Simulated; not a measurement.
The parent structure is CaSe in the rock salt structure (space group Fm-3m, No. 225; a = 5.958 Å). Axes: x, y, z lie along the cube axes.

Structures relaxed with Kohn–Sham DFT with the PBE functional, run with PAW and 420 eV plane waves, no spin-orbit coupling.

Base:

Simulated powder pattern, Cu Kα1, λ = 1.54056 Å (kinematic, ideal powder, no thermal factors, no anomalous dispersion; the 10 strongest lines at most, above 2 %, up to 2θ = 90°):

```
2θ (°)  I/Imax (%)    hkl
------  ----------  -----
25.88           18  (111)
29.97          100  (200)
42.90           72  (220)
50.78          9.1  (311)
53.21           25  (222)
62.28           11  (400)
68.60          4.1  (331)
70.65           31  (420)
78.60           23  (422)
84.41          3.3  (511)
```

After one change:

Simulated powder pattern, Cu Kα1, λ = 1.54056 Å (kinematic, ideal powder, no thermal factors, no anomalous dispersion; the 10 strongest lines at most, above 2 %, up to 2θ = 90°):

```
2θ (°)  I/Imax (%)
------  ----------
26.15           26
29.97          100
30.92           46
42.90           36
43.60           69
53.81           36
70.65           15
71.16           15
72.67           14
79.09           22
```

Which change produced these results?
(A) uniaxial strain ε_zz = +1.50 %
(B) uniaxial strain ε_zz = −3.00 %
(C) uniaxial strain ε_zz = −0.50 %
(D) uniaxial strain ε_zz = +2.00 %

B, uniaxial strain ε_zz = −3.00 %. Its volume per atom is 25.64 Å³ against 26.44 Å³, and its space group is I4/mmm (No. 139).

No phonon test of stability was made.
